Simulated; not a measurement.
**V, response to strain**

Start from V in the bcc (W type) structure (space group Im-3m, No. 229; relaxed with 0.1 eV smearing).

```
CELL_PARAMETERS angstrom
     -1.49942     1.49942     1.49942
      1.49942    -1.49942     1.49942
      1.49942     1.49942    -1.49942
ATOMIC_POSITIONS crystal
  V  0.00000 0.00000 0.00000
```

Cartesian axes are those of the cell as printed.

Strains are applied to the cell and any free atomic positions relax; under biaxial strain the out-of-plane vector relaxes too; under stress the whole cell relaxes.

Method: plane-wave PAW DFT at the PBE level (unnamed code 420 eV), scalar-relativistic without spin-orbit coupling, earlier PAW set.

Notes on the quantities. energy relative to the base: free energy F; pressure: mean of the normal stresses, compression positive.

| case | volume per atom | energy relative to the base | pressure | space group |
|---|---|---|---|---|
| base | 13.48 Å³ | 0 meV/atom | 0.0 GPa | Im-3m (No. 229) |
| biaxial strain +1.11 %, plane normal [001], relaxed out of plane | 13.63 Å³ | +2.6 meV/atom | ? | I4/mmm (No. 139) |
| isotropic strain −2.88 % | 12.35 Å³ | +62 meV/atom | 18.7 GPa | Im-3m (No. 229) |
| isotropic strain −1.66 % | 12.82 Å³ | +20 meV/atom | 10.0 GPa | Im-3m (No. 229) |
| uniaxial strain ε_xx = +1.31 % | 13.66 Å³ | +1.9 meV/atom | -2.3 GPa | I4/mmm (No. 139) |
| uniaxial strain ε_yy = +1.32 % | 13.66 Å³ | +1.9 meV/atom | -2.3 GPa | I4/mmm (No. 139) |
| uniaxial strain ε_zz = +0.91 % | 13.61 Å³ | ? | ? | I4/mmm (No. 139) |
| uniaxial stress, 3 GPa compression along x | 13.41 Å³ | +2.3 meV/atom | – | I4/mmm (No. 139) |
| tensor shear ε_xy = +3.16 % | 13.47 Å³ | ? | 0.2 GPa | Fmmm (No. 69) |
| uniaxial stress, 0.5 GPa tension along x | 13.50 Å³ | +0.1 meV/atom | – | I4/mmm (No. 139) |

Question: What belongs in the blanks?

Answer: 
- biaxial strain +1.11 %, plane normal [001], relaxed out of plane, pressure: -1.8 GPa
- uniaxial strain ε_zz = +0.91 %, energy relative to the base: +0.9 meV/atom
- uniaxial strain ε_zz = +0.91 %, pressure: -1.6 GPa
- tensor shear ε_xy = +3.16 %, energy relative to the base: +3.8 meV/atom

Stability under load was not tested beyond the relaxation. Seeded moments were not kept for the base. All final runs are without spin polarisation.
